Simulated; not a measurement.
**NH3 on the 1x1 (111) surface of fcc Cu, one in a 2x2 cell, started at the site 'bridge Cu-Cu (span 2.6 Å)'**

Computed with r2SCAN, at the PBE geometry (plane waves to 500 eV, PAW).

Set-up: 20 atoms, 6.2 Å thick at the start under the adsorbate (thin: gaps and levels are the slab's own); mesh 6x6x1; 0.1 eV smearing; dipole correction on; single point; no symmetry held, on the structure that PBE left; no spin, no spin-orbit, no U, no dispersion correction. At the end it is bonded to Cu. In PBE it is, or lies within 0.03 eV of, the lowest of the starts that converged; the order may differ at this level.

```json
{
  "adsorption energy against NH3(g) at the same level": "-0.41 eV",
  "work_function_of_the_top_face": "2.22 eV",
  "change_of_the_work_function": "-2.58 eV",
  "change_of_the_step_from_the_bottom_to_the_top_vacuum_level_against_the_clean_slab": "-2.56 eV",
  "height of the binding atom over the mean of the host atoms within 0.3 Å of the top one": "4.362 bohr",
  "nearest_host_atoms_of_the_binding_atom": "Cu at 2.16 Å, Cu at 3.48 Å, Cu at 3.48 Å",
  "note": "in the relaxation the adsorbate left its starting site by 1.3 Å",
  "cost": "very roughly 6 core-minutes"
}
```

A negative adsorption energy means that the adsorbate is more stable on the surface than in its reference.
